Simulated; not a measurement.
wurtzite BeO (1 0 0) on zinc-blende InP (0 0 1) (film strained to the substrate, faces as cut)

A periodic stack without vacuum, wurtzite BeO (1 0 0) on zinc-blende InP (0 0 1) (film strained to the substrate, faces as cut): substrate slab In12P10, film Be30O30, surface cells [[-2, 0], [-1, -1]] and [[3, 0], [0, 1]], film strained by -4.3 and +3.6 %, faces In/In and BeO/BeO as cut (like faces can put a slab off its formula).

The start was prepared with a machine-learned potential, and the result is one local minimum, with the in-plane cell held and forces under 0.04 eV/Å; the film can end far from its bulk form.

Levels used, each named beside its values: PBE (plane waves to 420 eV, PAW); HSE06 (plane waves to 420 eV, PAW). Geometries and values that name no level are of the first. Scalar-relativistic, without spin–orbit coupling; PBE gaps are too small against experiment. Its k-point mesh 3×6×1, Fermi–Dirac width 0.05 eV. HSE06 ran on meshes of its own (6×6×6, 7×4×7); its edges and gaps are taken over the mesh and over extra points off it, mostly where PBE has its edges.

The interface area is 35.5 Å². The period comes out as 30.57 Å and the gaps between the outermost planes at the two interfaces is 2.69 and 2.65 Å. The valence offset, film less substrate (PBE) is -2.38 eV and the valence offset, film less substrate (HSE06 edges on the PBE line-up) is -3.26 eV. The conduction offset (HSE06 edges on the PBE line-up) is +4.69 eV and the spin-polarised check at this geometry comes out as falls back to no moment.

```
CELL_PARAMETERS angstrom
      8.42871     0.00009     0.00225
     -0.00002     4.21316    -0.10035
     -3.15157    -0.73304    30.59585
ATOMIC_POSITIONS crystal
  In 0.54897 0.92290 0.14321
  In 0.04419 0.92425 0.14358
  In 0.76017 0.06822 0.04251
  In 0.26483 0.50167 0.06002
  In 0.61975 0.98877 0.33886
  In 0.11845 0.98552 0.33866
  In 0.83308 0.45002 0.24192
  In 0.33294 0.45070 0.24059
  In 0.57353 0.03144 0.52349
  In 0.23045 0.07251 0.53658
  In 0.90972 0.52910 0.43686
  In 0.40499 0.51535 0.43593
  P  0.55301 0.40122 0.09256
  P  0.00216 0.40269 0.09302
  P  0.59976 0.47135 0.29011
  P  0.10248 0.46856 0.28992
  P  0.31488 0.93310 0.19149
  P  0.81479 0.93337 0.19345
  P  0.67861 0.52317 0.48612
  P  0.17412 0.55767 0.48622
  P  0.38674 0.99970 0.38730
  P  0.88764 0.01089 0.38775
  Be 0.74646 0.78729 0.64551
  Be 0.07960 0.78792 0.64548
  Be 0.41297 0.78815 0.64572
  Be 0.90864 0.31577 0.63242
  Be 0.24011 0.30630 0.62820
  Be 0.57318 0.31345 0.63160
  O  0.74689 0.17617 0.64753
  O  0.08022 0.17623 0.64780
  O  0.41409 0.17645 0.64816
  O  0.90501 0.66487 0.62465
  O  0.23885 0.66490 0.62525
  O  0.57211 0.66494 0.62474
  Be 0.60907 0.81629 0.72506
  Be 0.94292 0.81618 0.72498
  Be 0.27584 0.81623 0.72499
  Be 0.76685 0.31231 0.70143
  Be 0.10151 0.31231 0.70100
  Be 0.43266 0.31236 0.70105
  O  0.60935 0.20335 0.72525
  O  0.94273 0.20332 0.72512
  O  0.27590 0.20316 0.72533
  O  0.76691 0.69454 0.70082
  O  0.10023 0.69465 0.70085
  O  0.43371 0.69481 0.70095
  Be 0.47105 0.84530 0.80195
  Be 0.80497 0.84536 0.80196
  Be 0.13799 0.84534 0.80204
  Be 0.62866 0.33660 0.77708
  Be 0.96222 0.33659 0.77701
  Be 0.29519 0.33654 0.77706
  O  0.47112 0.23035 0.80203
  O  0.80501 0.23043 0.80202
  O  0.13796 0.23042 0.80214
  O  0.62894 0.72182 0.77752
  O  0.96235 0.72177 0.77744
  O  0.29532 0.72169 0.77750
  Be 0.33287 0.87430 0.87785
  Be 0.66636 0.87432 0.87751
  Be 0.99966 0.87454 0.87800
  Be 0.49047 0.36149 0.85401
  Be 0.82451 0.36158 0.85405
  Be 0.15745 0.36149 0.85419
  O  0.33300 0.25711 0.87893
  O  0.66649 0.25705 0.87834
  O  0.00059 0.25734 0.87900
  O  0.49034 0.74857 0.85417
  O  0.82477 0.74865 0.85419
  O  0.15747 0.74865 0.85440
  Be 0.19261 0.92423 0.94793
  Be 0.52663 0.92406 0.94744
  Be 0.85791 0.92322 0.94822
  Be 0.35437 0.38878 0.93394
  Be 0.68671 0.38895 0.93294
  Be 0.02062 0.38928 0.93399
  O  0.19576 0.28083 0.95578
  O  0.52890 0.28034 0.95445
  O  0.86093 0.28155 0.95427
  O  0.35319 0.77580 0.93198
  O  0.68592 0.77522 0.93078
  O  0.01998 0.77634 0.93217
```
